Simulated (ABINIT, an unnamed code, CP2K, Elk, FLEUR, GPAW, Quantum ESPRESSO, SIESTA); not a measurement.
# Code comparison for AgCl (Fm-3m, 2 atoms in the cell)

Self-consistent single point, at a second geometry (lattice scaled by 0.98). First geometry:

```
AgCl
1.0
    0.00000     2.77266     2.77266
    2.77266     0.00000     2.77266
    2.77266     2.77266     0.00000
Ag Cl
1 1
Cartesian
  0.00000   0.00000   0.00000
  2.77266   2.77266   2.77266
```

Shared settings, as the unnamed code writes them: kpoints.mp_grid.grid = 10 10 10; scf.occupations.method = fixed. Potentials and cutoffs stand in the table.

```json
[
 {"code": "GPAW", "model": "PBEsol, GPAW PAW datasets PBEsol (made by gpaw-setup)", "ΔF from the first geometry (meV/atom)": "-8.0", "pressure (GPa)": "0.53", "gap on the mesh (eV)": "0.703", "cutoff": "600 eV"},
 {"code": "Elk", "model": "PBEsol, all-electron FP-LAPW, Elk's shipped species files, LAPW+lo basis", "ΔF from the first geometry (meV/atom)": "-9.0", "pressure (GPa)": "–", "gap on the mesh (eV)": "0.698", "cutoff": "rgkmax 7.5"},
 {"code": "CP2K", "model": "PBEsol, GPW, DZVP-MOLOPT-SR-GTH basis, GTH-PBE potentials (GTH_POTENTIALS)", "ΔF from the first geometry (meV/atom)": "-1.2", "pressure (GPa)": "1.55", "gap on the mesh (eV)": "0.640", "cutoff": "grid 500 Ry"},
 {"code": "SIESTA", "model": "GGA PBEsol, numerical atomic orbitals DZP, PseudoDojo PBEsol standard norm-conserving potentials (rewritten from UPF to PSML)", "ΔF from the first geometry (meV/atom)": "-14.9", "pressure (GPa)": "-0.11", "gap on the mesh (eV)": "1.035", "cutoff": "grid 400 Ry"},
 {"code": "Quantum ESPRESSO", "model": "PBEsol, PseudoDojo standard norm-conserving (PBESOL) pseudopotentials", "ΔF from the first geometry (meV/atom)": "-9.4", "pressure (GPa)": "0.41", "gap on the mesh (eV)": "0.727", "cutoff": "85 Ry"},
 {"code": "FLEUR", "model": "PBEsol, all-electron FLAPW (FLEUR), scalar-relativistic valence", "ΔF from the first geometry (meV/atom)": "-8.7", "pressure (GPa)": "–", "gap on the mesh (eV)": "0.748", "cutoff": "Kmax 4.2 1/bohr"},
 {"code": "ABINIT", "model": "PBEsol, norm-conserving pseudopotentials (PseudoDojo nc-sr-04 PBEsol standard)", "ΔF from the first geometry (meV/atom)": "-9.4", "pressure (GPa)": "0.35", "gap on the mesh (eV)": "0.727", "cutoff": "41 Ha"},
 {"code": "unnamed code", "model": "PBEsol, PAW files made with PBE", "ΔF from the first geometry (meV/atom)": "-9.2", "pressure (GPa)": "0.41", "gap on the mesh (eV)": "0.726", "cutoff": "default"}
]
```

A dash marks a value that a program does not give, or that is left out as unsure.

Gaps are read on the mesh.

The spread over the programs that give each value: ΔF from the first geometry within 13.7 meV/atom; pressure within 1.66 GPa; gap on the mesh within 0.395 eV.

CP2K and SIESTA use small atom-centred bases, whose incompleteness enters pressures, forces and empty levels differently from a plane-wave cutoff. Elk and FLEUR treat all electrons, but the usual bases taken here (sphere radii, linearisation, local orbitals, empty states) were not tested for convergence, so the values are no reference for the others. The unnamed code's pressure is given at a fixed set of plane waves, as the other plane-wave codes print theirs; with its correction for the finite basis it is 0.45 GPa. In the pressure, CP2K (by 1.14) lies more than 1 GPa from the median of the plane-wave programs. In the gap, SIESTA (by 0.309) lies more than 0.12 eV from the median of the plane-wave programs.

The starting cell comes from a database of computed structures (which also holds hypothetical and non-ambient phases and stackings), without a prior relaxation at this level. For this run, on top of that: lattice scaled by 0.98.

Keys are those of the unnamed code.
